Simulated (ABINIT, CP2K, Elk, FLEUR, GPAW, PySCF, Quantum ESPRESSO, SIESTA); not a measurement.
## Code comparison for Se (P3_121, 3 atoms in the cell)

Self-consistent single point.

```xyz
3
Lattice="4.4882 0.0000 0.0000 -2.2441 3.8869 0.0000 0.0000 0.0000 4.9604" Properties=species:S:1:pos:R:3 pbc="T T T"
Se     0.9779     0.0000     1.6535
Se    -0.4890     0.8469     3.3069
Se     1.7551     3.0399     0.0000
```

Shared settings, as Quantum ESPRESSO writes them: occupations = smearing; smearing = fd; degauss = 0.00147 Ry; K_POINTS = automatic 5 5 4 0 0 0. Potentials and cutoffs stand in the table.

```csv
code,model,pressure (GPa),largest force (eV/Å),gap on the mesh (eV),cutoff
CP2K,"PBEsol, GPW, DZVP-MOLOPT-SR-GTH basis, GTH-PBE potentials (GTH_POTENTIALS)",1.30,0.710,1.315,grid 400 Ry
FLEUR,"PBEsol, all-electron FLAPW (FLEUR), scalar-relativistic valence",–,0.437,1.368,Kmax 3.9 1/bohr
GPAW,"PBEsol, GPAW PAW datasets PBEsol (made by gpaw-setup)",-0.25,0.298,1.347,600 eV
ABINIT,"PBEsol, norm-conserving pseudopotentials (PseudoDojo nc-sr-04 PBEsol standard)",-0.27,0.292,1.340,43 Ha
PySCF,"PBESOL, Gaussian basis gth-dzvp-molopt-sr, GTH pseudopotentials gth-pbe, FFT density fitting with multigrid",–,–,1.315,grid 50 Ha
SIESTA,"GGA PBEsol, numerical atomic orbitals DZP, PseudoDojo PBEsol standard norm-conserving potentials (rewritten from UPF to PSML)",4.87,2.136,1.233,grid 300 Ry
Elk,"PBEsol, all-electron FP-LAPW, Elk's shipped species files, default APW+lo basis",–,–,1.346,rgkmax 7
Quantum ESPRESSO,"PBEsol, PSlibrary ultrasoft (PBE) pseudopotentials",0.38,0.472,1.330,30 Ry
```

A dash marks a value that a program does not give, or that is left out as unsure.

Gaps are read on the mesh.

The spread over the programs that give each value: pressure within 5.14 GPa; largest force within 1.844 eV/Å; gap on the mesh within 0.135 eV.

CP2K, PySCF and SIESTA use small atom-centred bases, whose incompleteness enters pressures, forces and empty levels differently from a plane-wave cutoff. FLEUR and Elk treat all electrons, but the usual bases taken here (sphere radii, linearisation, local orbitals, empty states) were not tested for convergence, so the values are no reference for the others. In the pressure, CP2K (by 1.54) and SIESTA (by 5.12) lie more than 1 GPa from the median of the plane-wave programs. In the force vectors, CP2K (by 0.412), FLEUR (by 0.138), SIESTA (by 1.838) and Quantum ESPRESSO (by 0.174) lie more than 0.08 eV/Å from the median of the plane-wave programs.

The starting cell comes from a database of computed structures (which also holds hypothetical and non-ambient phases and stackings), without a prior relaxation at this level. Its lattice was rescaled by a random factor within 2.5 % of one.
